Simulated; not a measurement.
Start from Ge in the diamond structure (space group Fd-3m, No. 227).

```
Ge
1.0
    0.00000     2.88084     2.88084
    2.88084     0.00000     2.88084
    2.88084     2.88084     0.00000
Ge
2
Cartesian
  0.00000   0.00000   0.00000
  1.44042   1.44042   1.44042
```

Cartesian axes are those of the cell as printed.

Computed with DFT with PBE, PAW potentials and a 420 eV plane-wave cutoff, without spin-orbit coupling.

Strains are applied to the cell and any free atomic positions relax.

One change was made to it. Results:

| quantity | base | after |
|---|---|---|
| energy relative to the base (free energy F) | 0 meV/atom | +6.3 meV/atom |
| pressure (mean of the normal stresses, compression positive) | 0.0 GPa | 0.1 GPa |

Q: What was done to the base?
A) tensor shear ε_xy = +2.00 %
B) tensor shear ε_xy = +1.71 %
C) tensor shear ε_xy = +1.14 %

A: A, tensor shear ε_xy = +2.00 %. For comparison, the energy relative to the base in the other runs: tensor shear ε_xy = +1.14 % gives +2.0 meV/atom; tensor shear ε_xy = +1.71 % gives +4.6 meV/atom.

No phonon test of stability was made.
